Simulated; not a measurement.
# Carrier properties of monolayer HfS₂

Given:

```
CELL_PARAMETERS angstrom
      3.83479     0.00000     0.00000
     -1.91739     3.32102     0.00000
      0.00000     0.00000    18.93792
ATOMIC_POSITIONS crystal
  Hf 0.00000 0.00000 0.50000
  S  0.33333 0.66667 0.57178
  S  0.66667 0.33333 0.42822
```

Calculation: PBE, rigid bands (plane waves, PAW, scalar-relativistic). Condition of this run: biaxial strain +5 % (already in the cell above). Cell: cell and atoms relaxed with PBE, then loaded as said.

- band gap = 1.80 eV
- electron conductivity mass (300 K, dilute) = 0.59 mₑ
- hole conductivity mass (300 K, dilute) = 1.20 mₑ
- effective density of states N_c (300 K) = 3.8e13 cm⁻²
- effective density of states N_v (300 K) = 1.0e14 cm⁻²
- Seebeck coefficient, n-type 1.9e12 cm⁻², 300 K = -425 μV/K
- Seebeck coefficient, p-type 1.9e12 cm⁻², 300 K = 505 μV/K

Rigid bands; masses and Seebeck coefficients take one relaxation time τ for all states and one kind of carrier; polarons and phonon drag are left out. Spin-orbit coupling is left out; it can shift the band edges and split those that are degenerate beyond spin.

Model free-standing layer, not matched to a measured one here: monolayer HfS2.
